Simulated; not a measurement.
The slab is Si(111) 1x1 surface, 6 top atoms, 3 bilayers, bottom bilayer H-capped and fixed, every top atom capped by H; cell 11.5 x 6.6 Å; two neighbouring H replaced by OH; about 7 Å thick over the host's atoms, 18 atoms held. The numbers are results of PBE-D3(BJ) (plane waves to 420 eV, PAW), not measurements. Sampling: 1x2x1 k points. The slab states were run without spin polarisation. Slab thickness, cell and mesh are as stated and are not converged limits. The forward barrier is the saddle point's height over the relaxed start, with TMB already at the surface, and the backward barrier is its height over the relaxed end (climbing-image NEB, finished by a saddle search where needed); no vibrational corrections are included. A partial Hessian shows a single imaginary mode at the top, within the atoms moved. The ends were relaxed from one prepared geometry each.

Structure at the top of the path for: TMB exchanges a ligand with a surface O-H group and alkane forms.

```xyz
63
Lattice="11.5007 0.0000 0.0000 0.0000 6.6400 0.0000 0.0000 0.0000 29.0000" Properties=species:S:1:pos:R:3 pbc="T T T"
Si     0.0131     0.0209     9.4925
Si     1.9335     3.3543     9.4993
Si     1.9320     1.1294     8.7433
Si     0.0119     4.4456     8.7259
Si     1.9200     1.1239     6.3998
Si    -0.0027     4.4412     6.3871
Si     0.0018     2.2220     5.6232
Si     1.9119     5.5488     5.6188
Si     0.0000     2.2133     3.2858
Si     1.9168     5.5333     3.2858
Si     1.9168     3.3200     2.5033
Si     0.0000     0.0000     2.5033
H      1.9171     3.3217     1.0000
H      0.0001     0.0017     1.0000
H      0.0034     0.0231    10.9979
Si     3.8407     0.0158     9.5142
Si     5.7367     3.3664     9.5454
Si     5.7634     1.1338     8.7914
Si     3.8418     4.4526     8.7143
Si     5.7533     1.1272     6.4328
Si     3.8263     4.4412     6.3795
Si     3.8397     2.2197     5.6266
Si     5.7490     5.5509     5.6322
Si     3.8336     2.2133     3.2858
Si     5.7504     5.5333     3.2858
Si     5.7504     3.3200     2.5033
Si     3.8336     0.0000     2.5033
H      5.7507     3.3217     1.0000
H      3.8337     0.0017     1.0000
H      3.8175    -0.0019    11.0167
Si     7.6893     0.0106     9.5038
Si     9.6026     3.3405     9.4950
Si     9.5957     1.1230     8.7410
Si     7.6719     4.4345     8.7610
Si     9.5865     1.1205     6.4005
Si     7.6592     4.4317     6.4122
Si     7.6656     2.2199     5.6285
Si     9.5744     5.5414     5.6270
Si     7.6672     2.2133     3.2858
Si     9.5839     5.5333     3.2858
Si     9.5839     3.3200     2.5033
Si     7.6672     0.0000     2.5033
H      9.5843     3.3217     1.0000
H      7.6672     0.0017     1.0000
H      7.7380    -0.0171    10.9993
H      9.6382     3.3543    10.9996
O      5.5715     3.5633    11.1919
H      4.7877     3.1952    12.0398
O      2.0174     3.4225    11.1828
H      1.2294     3.0979    11.6461
B      6.0979     3.3684    12.7457
C      4.5053     2.8764    13.3715
H      4.1141     1.8793    13.1226
H      4.9233     2.8019    14.3835
H      3.6841     3.6045    13.4213
C      6.4932     4.8016    13.3069
H      6.7145     4.7706    14.3845
H      7.4033     5.1664    12.8064
H      5.7114     5.5590    13.1494
C      7.1157     2.1579    12.8651
H      7.4382     2.0109    13.9072
H      6.7062     1.2003    12.5160
H      8.0260     2.3597    12.2795
```

| Item | Value |
|---|---|
| Forward barrier | 0.87 eV |
| Backward barrier | 2.14 eV |
| Steps of the saddle search | 26 |
| Barrier without the D3 term at these geometries | 0.96 eV |
| Cost of this run | very roughly 50 core-minutes |

Here TMB is trimethylboron.
